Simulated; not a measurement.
A thermal frame of CoSi2 (fluorite type), cell Co32Si64, started from the crystal [in the run: it stayed crystalline; mean temperature 1261 K (target 1200 K); density 4.74 g/cm³, volume +5 % from the start crystal's], from MD with PBE at 1200 K. Computed with PBE (plane waves, PAW).

```yaml
plane_wave_cutoff: 420 eV
k-points: one point, (1/4, 1/4, 1/4)
Fermi-Dirac width: 0.103 eV
spin: not polarised; no spin-orbit coupling
```

A check of the k-sampling: on the last frame of the same run a denser mesh moved the PBE forces by 0.033 eV/Å rms, the static pressure by 0.01 GPa and the free energy by 3 meV/atom.

```xyz
96
Lattice="10.8837 0.0000 0.0000 0.0000 10.8837 0.0000 0.0000 0.0000 10.8837" Properties=species:S:1:pos:R:3 pbc="T T T"
Si     1.0938     3.9639     4.3071
Si     1.2997     1.0747     4.1756
Si     1.2566     1.1827     1.5090
Si     1.2384     3.8781     1.5222
Si     3.9525     3.9814     1.5771
Si     3.8197     1.3761     1.3216
Si     3.6935     1.4327     4.0840
Si     3.7369     3.9482     4.3627
Co     0.0035    -0.1514     0.1558
Co    -0.2339     2.6240     2.8704
Co     2.6514    -0.0333     2.7974
Co     2.6550     2.7715     0.1341
Si     1.2611     4.0626     9.5897
Si     1.2400     1.2638     9.7600
Si     1.2643     1.3365     6.9946
Si     1.2409     3.9285     7.0021
Si     3.7331     3.7559     6.6965
Si     4.0947     0.9899     6.9317
Si     3.7970     1.5987     9.4496
Si     3.8976     4.0150     9.7783
Co    -0.1176    -0.0796     5.5287
Co    -0.0712     2.5730     8.3583
Co     2.5906    -0.1069     8.2730
Co     2.3800     2.3236     5.5903
Si     1.0332     9.4634     4.1166
Si     1.0894     6.5529     4.2112
Si     1.4275     6.6907     1.6195
Si     1.4261     9.3674     1.5011
Si     4.2836     9.7105     1.3336
Si     4.1575     6.4558     1.4937
Si     4.1463     6.7475     4.3193
Si     4.0423     9.8781     4.2939
Co     0.0012     5.2641     0.2108
Co    -0.1312     8.0131     2.7931
Co     2.7203     5.2106     2.9862
Co     3.0658     8.1052     0.5609
Si     1.3428     9.6364     9.7034
Si     1.3058     6.7956     9.7543
Si     1.1012     6.8733     6.9082
Si     1.1292     9.3466     6.8492
Si     4.0794     9.5327     6.9397
Si     3.7882     6.6416     6.9324
Si     3.8832     6.7393     9.7137
Si     3.9486     9.3148     9.6841
Co    -0.0707     5.2238     5.8636
Co     0.0529     8.0073     8.4869
Co     2.5394     5.4839     8.4743
Co     2.5381     8.2216     5.3720
Si     6.4413     3.7807     4.1943
Si     6.9573     1.1249     4.1041
Si     6.6468     1.1207     1.3198
Si     6.3968     3.7531     1.1942
Si     9.1025     4.0600     1.6019
Si     9.4471     1.4087     1.4769
Si     9.4597     1.3777     4.1059
Si     9.2450     4.0637     4.2139
Co     5.3539     0.0304    -0.1729
Co     5.2671     2.1356     2.6507
Co     8.2388    -0.3355     2.5089
Co     8.0452     2.7750     0.0942
Si     6.4217     3.9535     9.5104
Si     6.7692     1.3824     9.4785
Si     6.4927     1.5320     6.9187
Si     6.7600     4.1124     6.8647
Si     9.1355     3.7099     7.0294
Si     9.3524     0.9517     6.9728
Si     9.3282     1.1666     9.5924
Si     9.4865     3.9781     9.8064
Co     5.5438     0.0535     5.5147
Co     5.0074     2.9166     8.1673
Co     7.8651    -0.1157     8.1250
Co     7.9362     2.7071     5.3519
Si     6.8304     9.0817     4.1241
Si     6.7977     6.6375     4.3160
Si     6.5212     6.5032     1.3003
Si     6.7841     9.3078     1.3841
Si     9.5762     9.2903     1.1726
Si     9.3160     6.7150     1.4282
Si     9.3182     6.5040     4.1564
Si     9.5858     9.2386     4.2392
Co     5.1437     5.2511     0.0432
Co     5.1805     8.0932     2.6188
Co     7.8334     5.3375     2.8865
Co     7.9013     7.9136    -0.0622
Si     6.6821     9.5653     9.7572
Si     6.6011     6.6098     9.5449
Si     6.3946     6.6534     6.9087
Si     6.5918     9.3492     6.9568
Si     9.3841     9.2932     7.1023
Si     9.6659     6.5369     7.2310
Si     9.3598     6.4541     9.7255
Si     9.4076     9.3915     9.5458
Co     5.2335     5.1374     5.4303
Co     5.3671     7.9871     8.2218
Co     8.1588     5.1539     8.3949
Co     7.8815     7.9917     5.6229
```

Q: Give the forces on all atoms (eV/Å), the static pressure (no kinetic part).

A: 
```csv
atom,Fx Fy Fz
Si1,0.255 -0.579 -0.316
Si2,-1.922 0.726 -0.402
Si3,-0.530 1.054 -0.134
Si4,-0.072 0.594 0.439
Si5,-0.317 -0.897 0.098
Si6,-0.020 -1.500 -0.730
Si7,1.694 -0.472 0.671
Si8,0.490 -1.099 -1.113
Co9,-1.161 0.619 -0.319
Co10,1.593 1.515 -0.608
Co11,0.099 -1.075 -0.702
Co12,-2.046 -1.144 0.228
Si13,-0.526 -0.699 0.691
Si14,0.260 0.800 -0.785
Si15,-1.647 -2.130 1.319
Si16,0.201 -0.175 0.445
Si17,-0.144 1.383 1.158
Si18,-1.324 2.593 -0.352
Si19,0.427 -2.095 0.721
Si20,-1.161 0.493 -1.697
Co21,-0.957 -0.607 0.611
Co22,-1.134 -0.429 0.032
Co23,0.582 -0.091 0.218
Co24,1.854 2.813 -0.818
Si25,2.157 -0.297 -0.070
Si26,0.910 0.436 0.299
Si27,-0.188 -0.347 -0.587
Si28,-0.799 -0.030 0.032
Si29,-0.711 0.502 0.826
Si30,-1.981 0.362 1.425
Si31,-1.157 0.453 -0.818
Si32,-0.125 -2.431 -0.288
Co33,-0.494 1.103 0.611
Co34,-0.174 -0.887 -0.324
Co35,-1.331 1.076 -0.353
Co36,-1.802 -0.460 -1.013
Si37,0.064 -1.915 -0.247
Si38,0.089 -0.558 1.544
Si39,2.196 -0.958 -0.508
Si40,0.795 1.060 0.445
Si41,-0.845 -1.682 -0.559
Si42,0.355 0.482 -0.465
Si43,0.625 0.396 0.083
Si44,0.390 0.446 -0.296
Co45,-1.105 0.712 -2.177
Co46,-1.208 1.484 -0.371
Co47,0.351 -0.420 -2.212
Co48,0.600 -0.693 0.592
Si49,0.328 0.214 -1.575
Si50,-0.668 -0.400 -0.919
Si51,1.594 -0.407 -0.065
Si52,0.905 0.489 1.877
Si53,1.504 -0.448 -0.666
Si54,-0.605 -0.775 -0.731
Si55,-0.947 -1.645 1.083
Si56,0.945 -0.610 -0.041
Co57,-1.012 1.254 0.325
Co58,1.212 2.933 1.683
Co59,-0.131 0.648 1.526
Co60,-0.535 -1.970 -0.816
Si61,1.557 0.525 0.325
Si62,-0.876 0.267 0.526
Si63,1.189 -0.131 -0.054
Si64,-1.057 -0.512 0.033
Si65,2.124 0.012 -0.507
Si66,0.820 2.274 -0.933
Si67,0.627 0.469 0.528
Si68,0.528 -0.312 -0.378
Co69,0.043 -1.236 -0.018
Co70,1.940 -1.699 -0.545
Co71,0.374 0.175 1.272
Co72,0.431 -1.028 1.830
Si73,-0.994 2.600 -0.921
Si74,-1.777 -0.674 -0.372
Si75,1.708 1.027 0.813
Si76,-0.238 -0.037 0.072
Si77,-0.862 -0.690 1.099
Si78,0.030 -0.543 0.127
Si79,0.601 1.312 0.612
Si80,-2.482 0.673 0.287
Co81,2.038 0.050 -0.038
Co82,0.497 0.308 0.951
Co83,-0.163 -0.066 -0.802
Co84,0.910 0.450 0.534
Si85,0.441 -1.571 -1.790
Si86,-0.022 -0.503 0.066
Si87,1.605 -0.755 -0.730
Si88,0.509 0.179 -0.705
Si89,-0.132 -0.410 -1.448
Si90,-2.272 0.212 -0.282
Si91,0.651 1.315 0.286
Si92,-0.463 -0.025 0.868
Co93,-0.090 1.147 1.746
Co94,-1.972 0.634 0.989
Co95,-1.315 0.457 -0.425
Co96,2.397 -0.609 1.078
```
* **static pressure (no kinetic part)**: -1.19 GPa
